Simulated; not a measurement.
Starting structure for O on the 1x1 (001) surface of TiAl3 (cut with top plane 2 Al), one in a 1x1 cell, started at the site 'bridge Al-Al (span 2.7 Å)'.

```
CELL_PARAMETERS angstrom
      3.84619     0.00000     0.00000
      0.00000     3.84619     0.00000
      0.00000     0.00000    28.00000
ATOMIC_POSITIONS crystal
  Al 0.50000 0.00000 0.34996
  Al 0.00000 0.50000 0.34996
  Al 0.00000 0.00000 0.42513
  Ti 0.50000 0.50000 0.42282
  Al 0.00000 0.50000 0.50000
  Al 0.50000 0.00000 0.50000
  Al 0.50000 0.50000 0.57487
  Ti 0.00000 0.00000 0.57718
  Al 0.50000 0.00000 0.65004
  Al 0.00000 0.50000 0.65004
  O  0.25000 0.25000 0.69861
```

Method: PBE (plane waves to 420 eV, PAW).

Model: 11-atom slab, 8.4 Å thick at the start under the adsorbate (thin: gaps and levels are the slab's own), 8x8x1 mesh, Fermi-Dirac 0.1 eV, dipole correction, 4 atoms held, the rest relaxed; start symmetry kept, larger cells not searched; no spin, no spin-orbit, no U, no dispersion correction. Held atoms (counted from 1): 1, 2, 3, 4.

Problem. Which atoms move most when this structure relaxes, how far, and what energy is gained?

Solution. the energy falls by 0.80 eV. At the end it is bonded to 2 Al. In PBE it is, or lies within 0.03 eV of, the lowest of the starts that converged. Moves over a fifth of the largest (Å, atoms counted from 1):

```csv
atom,Δx,Δy,Δz
O11,0.66,0.66,-0.42
```

Path of the relaxation:

```
step  E − E_final (eV)  largest force component (eV/Å)
----  ----------------  ------------------------------
1                0.802                           2.896
2                0.446                           2.004
3                0.192                           0.383
4                0.085                           0.267
5                0.026                           0.129
6                0.004                           0.144
7                0.000                           0.024
8                0.000                           0.023
```
